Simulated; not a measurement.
## Thickness series in KBr

Consider KBr in the rock salt structure (space group Fm-3m, No. 225; a = 6.7052 Å). Axes: x, y, z lie along the cube axes.

Free-standing slabs (2 atom(s) a layer) normal to the z axis with 15 Å of vacuum; in-plane cell held at bulk.

Levels (PAW): PBE (420 eV, no spin-orbit coupling); r2SCAN (500 eV, no SOC).

The base cell above is that of PBE; each level relaxes its own structures.

| case | band gap, PBE | band gap, r2SCAN |
|---|---|---|
| 1 layer | 4.18 eV | 5.09 eV |
| 2 layers | 4.37 eV | 5.18 eV |
| 3 layers | 4.32 eV | 5.13 eV |
| 4 layers | 4.32 eV | 5.12 eV |
| 5 layers | 4.32 eV | 5.11 eV |
| 6 layers | 4.31 eV | 5.10 eV |
| 7 layers | 4.31 eV | 5.09 eV |

PBE lies below r2SCAN in every row, by 0.78 eV to 0.90 eV. Near ties aside, they put the cases in the same order.

No phonon test of stability was made.
